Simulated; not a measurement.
Reference: PbF2 (Fm-3m), PBEsol+D3BJ, rigid bands (plane waves, PAW, scalar-relativistic); axes and stresses refer to this cell.

```xyz
3
Lattice="0.0000 2.9314 2.9314 2.9314 0.0000 2.9314 2.9314 2.9314 0.0000" Properties=species:S:1:pos:R:3 pbc="T T T"
Pb     0.0000     0.0000     0.0000
F      4.3971     4.3971     4.3971
F      1.4657     1.4657     1.4657
```

- Seebeck coefficient, n-type 1e19 cm⁻³ = -375 μV/K
- electron conductivity mass = 0.69 mₑ
- hole conductivity mass = 4.5 mₑ

**Question.** Change: functional r2SCAN, on a slightly larger cell relaxed with PBEsol without the dispersion correction (2.9493 Å in place of 2.9314 Å in the lattice vectors). What happens to Seebeck coefficient, n-type 1e19 cm⁻³, electron conductivity mass, hole conductivity mass?

**Answer.** Seebeck coefficient, n-type 1e19 cm⁻³ grows in size to -399 μV/K; electron conductivity mass goes up to 0.75 mₑ; hole conductivity mass moves little, to 4.5 mₑ.

Masses are for dilute carriers at 300 K, harmonic means over directions unless an axis is named. Seebeck coefficients are for the stated density at 300 K, with one relaxation time for all states and whether or not that doping can be reached. Spin-orbit coupling is left out unless a row names it; without it the gap and masses of crystals with these elements can be far off. 

Formula and space group known from diffraction (Crystallography Open Database), not checked to be the room-temperature form: PbF2 (Fm-3m). The dispersion correction shortens the PBEsol cell slightly here, so the changes above come from the functional and the cell together.
